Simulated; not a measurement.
Band offset of GaP/GaAs (001) on GaAs by the potential line-up, from a (001) superlattice of 12 double layers of GaP and 4 of GaAs (both in the zinc blende type), in-plane lattice that of GaAs; the cell holds Ga16P12As4. Offsets are the edge of GaAs less that of GaP.

Methods: PBE (plane waves to 420 eV, PAW); r2SCAN (plane waves to 500 eV, PAW); HSE06 (plane waves to 420 eV, PAW). Geometries and values that name no level are of the first. Scalar-relativistic, without spin–orbit coupling; PBE gaps are too small against experiment. Its k-point mesh 8×8×1, Fermi–Dirac width 0.01 eV. HSE06 ran on meshes of its own (5×5×4); its edges and gaps are taken over the mesh and over extra points off it, mostly where PBE has its edges.

```
quantity (eV)                                          GaP   GaAs
---------------------------------------------------  -----  -----
valence edge over the bulk's mean potential (HSE06)  2.800  1.198
conduction edge over the same (HSE06)                4.474  2.193
```

In the superlattice the mean electrostatic potential energy in GaAs lies +1.721 eV against that in GaP (PBE).

**Question.** Work out the offsets.

**Answer.** Valence: 1.198 − (2.800) + (+1.721) = +0.119 eV. Conduction: 2.193 − (4.474) + (+1.721) = -0.560 eV.
